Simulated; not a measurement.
A self-consistent single point of Rb2ScTlBr6 (Fm-3m, 10 atoms in the cell) with the unnamed code.

Level of theory: PBE0, default PAW files made with PBE (plane waves; the unnamed code).

```xyz
10
Lattice="0.0000 5.9743 5.9743 5.9743 0.0000 5.9743 5.9743 5.9743 0.0000" Properties=species:S:1:pos:R:3 pbc="T T T"
Rb     8.9614     8.9614     8.9614
Rb     2.9871     2.9871     2.9871
Sc     0.0000     0.0000     0.0000
Tl     5.9743     5.9743     5.9743
Br     2.7225     5.9743     5.9743
Br     9.2261     5.9743     5.9743
Br     5.9743     2.7225     5.9743
Br     5.9743     9.2261     5.9743
Br     5.9743     5.9743     2.7225
Br     5.9743     5.9743     9.2261
```

Reference input (self-consistent single point, DFT, PBE0, plane waves, default PAW files made with PBE): basis.ecutwfc = 420 eV; kpoints.mp_grid.grid = 2 2 2; hamiltonian.xc = pbe0; hamiltonian.pseudopotentials = {kind: paw} (the program's default PAW files); scf.occupations.method = fixed. This run's input differs from it in these lines:

```diff
@@ -28,2 +28,4 @@
     method: fixed
+  exx:
+    singularity: regularized
 output:
```

The program printed (abridged):

```
   [... inner SCF lines left out ...]
SCF 1 stopped early in 4 iterations: F = -36829.311474 eV  dr2 = 3.19e-5
Functional: x = 0.75 pbe(κ = 0.804, μ = 0.2195149727645171) + 0.25 exact, c = pbe(β = 0.06672455060314922)
Exchange kernel: α = 0.2500, full range, Gygi–Baldereschi correction, v(0) = 9425.6045 eV·Å³, q-mesh 2×2×2, nearest image of the exchange supercell L = 16.90 …
SCF 2 stopped early in 7 iterations: F = -36846.490585 eV  dr2 = 5.25e-6
hybrid outer 1: dexx = +3.729e-2 eV, tail = 7.72e-5 eV
Exchange kernel: α = 0.2500, full range, Gygi–Baldereschi correction, v(0) = 9425.6045 eV·Å³, q-mesh 2×2×2, nearest image of the exchange supercell L = 16.90 …
SCF 3 converged in 6 iterations: F = -36846.491898 eV  dr2 = 3.20e-9
hybrid outer 2: dexx = +1.957e-6 eV, tail = 4.36e-8 eV, Δε = 1.50e-3 eV (about 3.27e-5 eV left of the loop's levels), ΔF = 3.96e-3 eV/Å (tail 5.33e-4)
hybrid SCF converged: 2 outer / 13 inner (+4 warm-up), last move |dexx| = 1.96e-6 eV, tail = 4.36e-8 eV
Stability not checked (fock_operator)
Free energy (F): -36846.491899 eV
Frozen-core exchange: fock
Internal energy: -36846.491899 eV  (E = F + TS)
E sigma→0 (E₀):  -36846.491899 eV
Fermi energy:    0.144131 eV
--- Forces (eV/Å), atoms counted from 1 ---
  atom   1  Rb     0.00000000    -0.00000000     0.00000000
  atom   2  Rb    -0.00000000     0.00000000    -0.00000000
  atom   3  Sc    -0.00000000    -0.00000000    -0.00000000
  atom   4  Tl     0.00000000    -0.00000000     0.00000000
   [... lines left out ...]
  atom  10  Br    -0.00000000     0.00000000     0.39813687
--- Stress (GPa, compression-positive) ---
       -1.539462      -0.000000       0.000000
       -0.000000      -1.539462      -0.000000
        0.000000      -0.000000      -1.539462
  P = ⅓ Tr σ = -1.5395 GPa (-15.395 kbar)
  The stress holds the Pulay correction. Without it, at fixed plane waves, as pw.x and ABINIT print it: P = -1.5709 GPa
```

The run converged, with 17 iterations in all over 3 SCF loops. Against the reference run the pressure moves little (-1.48 to -1.54 GPa), the largest force hardly changes (0.401 to 0.398 eV/Å) and the gap on the mesh goes from 4.855 to 4.883 eV. The two runs differ only in how they treat the singularity of exact exchange, so these shifts are finite-mesh effects of the coarse 2×2×2 k-mesh, which should vanish on dense meshes.

The starting cell comes from a database of computed structures (which also holds hypothetical and non-ambient phases and stackings), without a prior relaxation at this level. Its lattice was rescaled by a random factor within 2.5 % of one. Spin-orbit coupling is off. The unnamed code's pressure includes its estimate of the finite-basis (Pulay) stress.

Cost on one core of a shared machine: roughly 2 min.

Keys are those of the unnamed code.
